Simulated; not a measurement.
# Worked sum: energy of configuration A over configuration B

This concerns the energy of configuration A over configuration B. The value is E(A) − E(B).

A: a slab of IrO2 (rutile, P4₂/mnm) cut along (110), 41 atoms, rectangular cell of 6.36 × 6.41 Å (40.7 Å²), symmetry P1 within 0.02 Å, 10.2 Å thick under 16 Å of vacuum, in-plane vectors held at the crystal's; planes from bottom to top: O2 | Ir4O4 | O2 × 2 | Ir4O4 | O2 × 2 | Ir4O4 | O2 | CH4, its two faces unlike (dipole correction applied); added, foreign or displaced atoms, above the top plane: CH3 bound through C to 1 Ir at 2.07 Å; H bound to 1 O at 0.98 Å; partly filled levels (a metallic host or states in the gap) with PBE; spin state with PBE: run without spin.

B: a slab of IrO2 (rutile, P4₂/mnm) cut along (110), 41 atoms, rectangular cell of 6.36 × 6.41 Å (40.7 Å²), symmetry Pmm2 within 0.02 Å, 10.8 Å thick under 16 Å of vacuum, in-plane vectors held at the crystal's; planes from bottom to top: O2 | Ir4O4 | O2 × 2 | Ir4O4 | O2 × 2 | Ir4O4 | O2 | H2 | C | H2, its two faces unlike (dipole correction applied); added, foreign or displaced atoms, above the top plane: CH4 bound through C to 1 Ir at 2.63 Å; partly filled levels (a metallic host or states in the gap) with PBE; spin state with PBE: run without spin.

Setting: static, neutral cells (PAW) whose structures rest at the PBE level. The program runs with its PAW set soft_1. Larger cells are relaxed from a start prepared with the learned potential CHGNet, on a coarser mesh till forces fall under 0.03 eV/Å, which some starts already meet. A dispersion term (D3(BJ), or D4 for r2SCAN) was computed beside these levels and is taken off wherever the name lacks it. Spin-orbit coupling is left out. No Hubbard U is applied. Cell B has symmetry Pmm2 within 0.02 Å and got no random move, so less symmetric positions, which may lie lower, weren't tried.

Total energies of the cells in eV, at zero smearing width. They compare only within one column; the weights balance every element.

```tsv
cell	atoms	weight	PBE
A: IrO2(110) slab with CH3 + H	41	+1	-157139.66096
B: IrO2(110) slab with CH4	41	−1	-157138.35801
```

PBE: (-157139.66096) − (-157138.35801) = -1.303 eV.
